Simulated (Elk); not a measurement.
Several settings converged on TmHg (P4mm, 2 atoms in the cell)

```yaml
crystal:
  lattice:
    - [3.62616, 0.00000, 0.00000]
    - [0.00000, 3.62616, 0.00000]
    - [0.00000, 0.00000, 3.62616]
  atoms:
    - { symbol: Tm, position: [0.50000, 0.50000, 0.51379], spin: 2.0 }
    - { symbol: Hg, position: [0.00000, 0.00000, 0.00000] }
```
(The spins are starting values, not results.)

Base method: PBEsol, all-electron FP-LAPW, Elk's shipped species files, default APW+lo basis run with Elk.

Base settings: xctype = 22; spinpol = true; swidth = 0.00367493 Ha; ngridk = 4 4 4; reducebf = 0.7; rmtscf = 0.99; nempty = 10 per atom; maxscl = 100; bfcmt = [[0.0, 0.0, -1.0], [0.0, 0.0, 0.0]].

**The k-point mesh**

The second cell is the first with its lattice scaled by 0.98.

Only quantities that move along the ladder and can be compared are tabulated.

```tsv
ngridk	free energy less the last step's (meV/atom)	energy of the compressed cell less the first (meV/atom)	net moment (μB/atom)
2 2 2	-229.16	69.02	0.759
4 4 4	61.22	41.82	0.605
5 5 5	-21.75	32.72	0.625
7 7 7	3.05	36.06	0.650
9 9 9	1.45	32.24	0.635
10 10 10	0.00	37.56	0.632
```

Coarsest ngridk that holds the energy of the compressed cell less the first within 2 meV/atom: not settled: the last two steps still differ by 5.3 meV/atom, over half the tolerance, so the ladder does not show it.

State of the free energy at the end of the ladder: still drifting one way, by 3.0 meV/atom over the last two steps, so the last step is no safe reference.

Coarsest ngridk that holds the net moment within 0.01 μB/atom of the last step, with all finer ones: 9 9 9; the step before is off by 0.018 μB/atom.

**The k-point mesh at a smearing width of 0.05 eV**

In this ladder: swidth = 0.00183747 Ha.

The second cell is the first with its lattice scaled by 0.98.

Only quantities that move along the ladder and can be compared are tabulated.

```tsv
ngridk	free energy less the last step's (meV/atom)	energy of the compressed cell less the first (meV/atom)	net moment (μB/atom)
3 3 3	148.48	36.29	0.753
5 5 5	-28.76	30.86	0.628
7 7 7	-2.94	35.53	0.654
8 8 8	6.02	31.09	0.658
12 12 12	0.00	34.55	0.646
```

Coarsest ngridk that holds the net moment within 0.05 μB/atom of the last step, with all finer ones: 5 5 5; the step before is off by 0.11 μB/atom.

Coarsest ngridk that holds the energy of the compressed cell less the first within 2 meV/atom: not settled: the last two steps still differ by 3.5 meV/atom, over half the tolerance, so the ladder does not show it.

Coarsest ngridk that holds the free energy within 5 meV/atom: not settled: the last two steps still differ by 6.0 meV/atom, over half the tolerance, so the ladder does not show it.

**The setting nempty**

The mesh stays at the base's, so the ladder's end is converged at best in this setting alone.

Only quantities that move along the ladder and can be compared are tabulated.

| nempty | free energy less the last step's (meV/atom) |
|---|---|
| 1 per atom | 6.21 |
| 4 per atom | 4.14 |
| 10 per atom | 0.42 |
| 16 per atom | 1.35 |
| 30 per atom | 0.00 |

Coarsest nempty that holds the free energy within 5 meV/atom of the last step, with all finer ones: 4 per atom; the step before is off by 6.2 meV/atom.

On the base run: the starting cell comes from a database of computed structures (which also holds hypothetical and non-ambient phases and stackings), without a prior relaxation at this level. Its lattice was rescaled by up to half a per cent. One atom was moved a little off its site on purpose. With one magnetic atom in the cell only a parallel order is possible. With U or open f shells several self-consistent states can exist. The f electrons are in the valence without U or exact exchange, which can misplace them near the Fermi level. Spin-orbit terms, which matter for f shells, are left out. Values depend on the basis (sphere radii, cutoffs, local orbitals), which need not be converged. Without a gap this mesh is coarse (it stands for a supercell whose shortest vector is 15 Å).
